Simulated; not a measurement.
**Worked sum: energy of Ge4N8Si2 over its parted end members**

Consider the energy of Ge4N8Si2 over its parted end members. Reaction: 1/3 Si3N4 (Fd-3m) + 2/3 Ge3N4 (Fd-3m) → Si(GeN2)2 (spinel). A negative value means that the right-hand side lies lower. The value is per atom of the right-hand side.

Si(GeN2)2 (spinel, Fd-3m), 14 atoms in the cell; this is a cell from a database of computed structures that this text hasn't matched to a measured one. Conventional cell: a = 8.138 Å, b = 8.138 Å, c = 8.138 Å, α = 90.00°, β = 90.00°, γ = 90.00°.

Si3N4 (Fd-3m), 14 atoms in the cell; this is a cell from a database of computed structures that this text hasn't matched to a measured one. Conventional cell: a = b = c = 7.789 Å, α = β = γ = 90.00°.

Ge3N4 (Fd-3m), 14 atoms in the cell; this is a cell from a database of computed structures that this text hasn't matched to a measured one. Conventional cell: a = 8.3128 Å, b = 8.3128 Å, c = 8.3128 Å, α = 90.00°, β = 90.00°, γ = 90.00°.

The program with PAW potentials; structures come from PBE relaxations, nuclei static, no net charge. The program runs with its default PAW set. Other levels take these structures. The lattices are those relaxed with PBE, so at other levels the solids can be strained, which adds to the spread. A dispersion term (D3(BJ), or D4 for r2SCAN) was computed beside these levels and is taken off wherever the name lacks it.

Total energies of the cells in eV, at zero smearing width. They compare only within one column; the weights balance every element.

```csv
cell,atoms,weight,PBE,PBEsol
Si(GeN2)2 (spinel),14,+3,-21525.83100,-21289.84597
Si3N4 (Fd-3m),14,−1,-6899.80088,-6772.68081
Ge3N4 (Fd-3m),14,−2,-28840.59786,-28550.14162
```

PBE: 3 × (-21525.83100) − (-6899.80088) − 2 × (-28840.59786) = 3.504 eV; dividing by 42 atoms gives 83 meV/atom.

PBEsol: 3 × (-21289.84597) − (-6772.68081) − 2 × (-28550.14162) = 3.426 eV; dividing by 42 atoms gives 82 meV/atom.

What follows from the PBE value: this ordered cell, with Si on all the tetrahedral sites and Ge on all the octahedral ones, lies above the parted spinels. The energy holds the cost of this placement of Si and Ge, so it gives no regular-solution parameter or miscibility gap for the disordered alloy; other placements can lie lower.
